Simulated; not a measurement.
# HfPbO3 (Pm-3m, No. 221, 5 atoms in the cell; start mp-22535)

Level of theory: dielectric-dependent PBEsol hybrid (plane waves, PAW).

Numerical settings: plane-wave cutoff 460 eV, 6×6×6 k mesh, Fermi–Dirac smearing 0.01 eV, exact-exchange fraction 0.148 as found, scalar-relativistic PAW data made under PBE.

Cell (relaxed with PBEsol):

HfPbO$_{3}$ is modelled in the cubic space group Pm-3m (No. 221), the cubic perovskite structure, Pearson symbol cP5. Conventional cell: a = 4.1190 Å, b = 4.1190 Å, c = 4.1190 Å, α = 90.00°, β = 90.00°, γ = 90.00°. Hf on 1b has 6 O at 2.059 Å (octahedral). Pb on 1a is surrounded by no neighbour by this rule. O on 3c sees 2 Hf at 2.059 Å (linear). (Neighbours: up to the widest gap in distance over summed covalent radii, below 1.35, at either atom; cation-cation and far metal-metal contacts left out.)

- band gap: 3.36 eV (on the SCF k mesh)
- Γ–Γ gap: 6.00 eV

Note: cell and atoms aren't relaxed at this level (pressure -1.6 GPa).

Spin–orbit coupling is not included; with these elements it can move the gap by several tenths of an eV or more.

Computed values are for the static lattice, held in the ideal cubic structure. HfPbO3 (lead hafnate) is cubic only at high temperature; at room temperature it is a distorted, antiferroelectric orthorhombic perovskite, whose gap can differ.

Cost on a shared machine: very roughly 3 core-minutes.

A start named mp-… is a Materials Project structure, which need not be a measured phase.
